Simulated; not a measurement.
System: Ti-vacancy pair (Ti on one host Cu site, one Cu site vacant) in fcc Cu (neutral cell). Computed with PBE, PAW (plane waves to 420 eV).

Cell of 32 host sites held at the relaxed PBE lattice; a 3×3×3 k-point mesh shifted by half a step; Fermi-Dirac width 0.10 eV, spin-restricted; finite-size errors left in. No zero-point or tunnelling terms. Forms of the defect that were not tried may lie lower. The start lies 0.080 eV above the lowest site run (PBE).

Barriers: single points on a 5×5×5 k-point mesh shifted by half a step at the bands' geometries.

The step: one Cu atom jumps into the vacancy from a nearby Cu site (Ti-vacancy distance between ideal sites 2.57 → 3.63 Å); the atom moves 2.47 Å along (0.00, -0.47, 0.49) of the unit cell; the moving atom starts with neighbours 2 Cu at 2.53, 3 Cu at 2.55, 5 Cu at 2.59, Cu at 2.63 Å and ends with 2 Cu at 2.53, Cu at 2.54, 2 Cu at 2.56, 2 Cu at 2.57, Cu at 2.60, 2 Cu at 2.61; Ti at 2.59 Å.

Q: Estimate the migration barrier of this step that PBE, PAW returns for this input.

A: 0.70 eV forward and 0.62 eV backward. At the saddle the moving atom has neighbours 2 Cu at 2.36, 2 Cu at 2.38, Cu at 2.75, 2 Cu at 2.82; Ti at 2.72 Å. The saddle point's order was not checked, and it lies on a symmetry element of the cell, where a band can be held.
